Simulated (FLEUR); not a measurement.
Worked example: self-consistent single point of BiIO (P4/nmm, 6 atoms in the cell) in FLEUR.

Method of the run: FLEUR with PBEsol, all-electron FLAPW (FLEUR), scalar-relativistic valence.

The change in words: lattice scaled by 0.98. Reference geometry:
```yaml
crystal:
  lattice:
    - [4.07789, 0.00000, 0.00000]
    - [0.00000, 4.07789, 0.00000]
    - [0.00000, 0.00000, 9.78155]
  atoms:
    - { symbol: Bi, position: [0.00000, 0.50000, 0.87329] }
    - { symbol: Bi, position: [0.50000, 0.00000, 0.12671] }
    - { symbol: I, position: [0.50000, 0.00000, 0.68049] }
    - { symbol: I, position: [0.00000, 0.50000, 0.31951] }
    - { symbol: O, position: [0.00000, 0.00000, 0.00000] }
    - { symbol: O, position: [0.50000, 0.50000, 0.00000] }
```

Reference input (self-consistent single point, DFT, PBEsol, all-electron FLAPW (FLEUR), scalar-relativistic valence): Kmax = 4 1/bohr; GmaxXC = 14 1/bohr; xcFunctional = PBEs; jspins = 1; l_soc = F; mode = hist; fermiSmearingEnergy = 0.0001 Htr; mesh (inpgen div1-3) = 5 5 3; inpgen gamma flag = false; Gmax = 14 1/bohr; numbands = 0; maxIterBroyd = 40. This run's input differs from it in these lines:

```diff
@@ -3,5 +3,5 @@
 &input film=f /
-7.7060895972 0.0000000000 0.0000000000
-0.0000000000 7.7060895972 0.0000000000
-0.0000000000 0.0000000000 18.4844486846
+7.5519673139 0.0000000000 0.0000000000
+0.0000000000 7.5519673139 0.0000000000
+0.0000000000 0.0000000000 18.1147596731
 1.0
@@ -48,5 +48,5 @@
          <bravaisMatrix>
-            <row-1>    7.7060895972000001     0.0000000000000000     0.0000000000000000</row-1>
-            <row-2>    0.0000000000000000     7.7060895972000001     0.0000000000000000</row-2>
-            <row-3>    0.0000000000000000     0.0000000000000000    18.4844486846000002</row-3>
+            <row-1>    7.5519673138999996     0.0000000000000000     0.0000000000000000</row-1>
+            <row-2>    0.0000000000000000     7.5519673138999996     0.0000000000000000</row-2>
+            <row-3>    0.0000000000000000     0.0000000000000000    18.1147596731000000</row-3>
          </bravaisMatrix>
```

Output (repeated stretches shortened):

```
 Iteration:     1   Distance:      15.29356591 me/bohr^3
 Iteration:     2   Distance:      12.53997119 me/bohr^3
 Iteration:     3   Distance:       5.35958878 me/bohr^3
 Iteration:     4   Distance:       6.26195377 me/bohr^3
 Iteration:     5   Distance:       2.65060829 me/bohr^3
   [... 10 lines left out ...]
 Iteration:    16   Distance:       0.00020598 me/bohr^3
 Iteration:    17   Distance:       0.00003601 me/bohr^3
 Iteration:    18   Distance:       0.00001033 me/bohr^3
 Iteration:    19   Distance:       0.00000744 me/bohr^3
 Reset of history
 Run finished successfully
 Stop message:
   Structural relaxation: new displacements generated

[file out, last iteration]
             iter=     20
[...]
          total density-effective poten   -1.0118941362E+05
          total charge density-energy d   -1.1598405878E+03
 Updated energy parameters for spin:           1
[...]
 fermi energy and band-weighting factors:
   [... 5 lines left out ...]

[...]
FERMIE:
          first approx. to ef    (T=0)  :   0.204226 htr   (energy of the highest occ. eigenvalue)
          number of occ. states  (T=0)  :        456
          first approx. to seigv (T=0)  : -40.754375 htr
          sum of weights of occ. states :  38.000000
          sum of semicore charge        :   0.000000 e
FERHIS:  Fermi-Energy by histogram:
          bandgap                     :   0.054215 htr
   [... lines left out ...]
          charge neutrality (T=0)     :   0.000000    (zero if the highest occ. eigenvalue is "entirely" occupied)
 Direct bandgap for spin            1 :    6.6633842989025555E-002  Htr
 ---->    free energy=                    -57533.9666265726 htr
   [... lines left out ...]
 TOTAL FORCE FOR ATOM TYPE=  1  X= -1.888   Y=  1.888   Z= -2.295
                       FX_TOT= 0.000000 FY_TOT= 0.000000 FZ_TOT=-0.001788
 TOTAL FORCE FOR ATOM TYPE=  2  X=  1.888   Y= -1.888   Z= -5.788
                       FX_TOT= 0.000000 FY_TOT= 0.000000 FZ_TOT= 0.001686
 TOTAL FORCE FOR ATOM TYPE=  3  X= -1.888   Y= -1.888   Z=  0.000
                       FX_TOT= 0.000000 FY_TOT= 0.000000 FZ_TOT= 0.000000
```

The run converged in 19 iterations. FLEUR gives forces in its relaxation mode, with a further iteration, so its stop message speaks of a relaxation. Against the reference run the free energy goes down by 24.3 meV/atom, the largest force goes from 0.494 to 0.092 eV/Å and the gap on the mesh goes from 1.350 to 1.475 eV.

The starting cell comes from a database of computed structures (which also holds hypothetical and non-ambient phases and stackings), without a prior relaxation at this level. Its lattice was rescaled by a random factor within 2.5 % of one. For this run, on top of that: lattice scaled by 0.98. Spin-orbit coupling is off. Values depend on the basis (sphere radii, cutoffs, local orbitals), which need not be converged.

Cost on one core of a shared machine: roughly 4 min.
